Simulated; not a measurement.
A structure of (MgO)1/(TiN)11 rock salt (001) superlattice on MgO off equilibrium:

```xyz
24
Lattice="3.0078 0.0000 0.0000 0.0000 3.0078 0.0000 0.0000 0.0000 25.5217" Properties=species:S:1:pos:R:3 pbc="T T T"
Mg     0.0000     0.0000     0.0000
O      1.5039     1.5039     0.0000
Ti     1.5039     1.5039     2.1268
N      0.0000     0.0000     2.1268
Ti     0.0000     0.0000     4.2536
N      1.5039     1.5039     4.2536
Ti     1.5039     1.5039     6.3804
N      0.0000     0.0000     6.3804
Ti     0.0000     0.0000     8.5072
N      1.5039     1.5039     8.5072
Ti     1.5039     1.5039    10.6340
N      0.0000     0.0000    10.6340
Ti     0.0000     0.0000    12.7608
N      1.5039     1.5039    12.7608
Ti     1.5039     1.5039    14.8876
N      0.0000     0.0000    14.8876
Ti     0.0000     0.0000    17.0144
N      1.5039     1.5039    17.0144
Ti     1.5039     1.5039    19.1412
N      0.0000     0.0000    19.1412
Ti     0.0000     0.0000    21.2680
N      1.5039     1.5039    21.2680
Ti     1.5039     1.5039    23.3949
N      0.0000     0.0000    23.3949
```

The numbers are results of PBE (plane waves to 420 eV, PAW), not measurements. Scalar-relativistic, without spin–orbit coupling; the runs are not spin-polarised. Its k-point mesh 12×12×2, Fermi–Dirac width 0.05 eV.

Q: What forces act on the atoms (eV/Å, in the order given), and what is the pressure?

A: 
```tsv
atom	Fx	Fy	Fz
Mg1	0.000	0.000	0.000
O2	0.000	0.000	0.000
Ti3	0.000	0.000	1.742
N4	0.000	0.000	-0.637
Ti5	0.000	0.000	-0.072
N6	0.000	0.000	-0.212
Ti7	0.000	0.000	-0.091
N8	0.000	0.000	0.069
Ti9	0.000	0.000	0.134
N10	0.000	0.000	-0.088
Ti11	0.000	0.000	-0.147
N12	0.000	0.000	0.098
Ti13	0.000	0.000	0.000
N14	0.000	0.000	0.000
Ti15	0.000	0.000	0.147
N16	0.000	0.000	-0.098
Ti17	0.000	0.000	-0.134
N18	0.000	0.000	0.088
Ti19	0.000	0.000	0.091
N20	0.000	0.000	-0.069
Ti21	0.000	0.000	0.072
N22	0.000	0.000	0.212
Ti23	0.000	0.000	-1.742
N24	0.000	0.000	0.637
```

Pressure: -0.90 GPa.
